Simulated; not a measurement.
Consider IrO$_{2}$ in the rutile structure (space group P4_2/mnm, No. 136; a = 4.472 Å, c = 3.154 Å).

The change: every lattice vector is stretched by 2.84 %, atoms relaxed at fixed cell.

Levels (PAW): PBEsol (420 eV, no spin-orbit coupling); r2SCAN (500 eV, without spin-orbit coupling).

The geometry is relaxed with PBEsol.

| Item | Result |
|---|---|
| PBEsol pressure | -21.0 GPa |

Task: Predict the pressure from r2SCAN.

Result: The pressure goes up by 2.0 GPa, from -21.0 GPa to -19.0 GPa.

Single points use the geometry relaxed with PBEsol. Their cutoffs differ, which shifts pressures a little. The cells carry an imposed strain or load. No phonon test of stability was made. No Hubbard U is applied, and correlation can decide whether such a compound is a metal. All final runs are without spin polarisation.
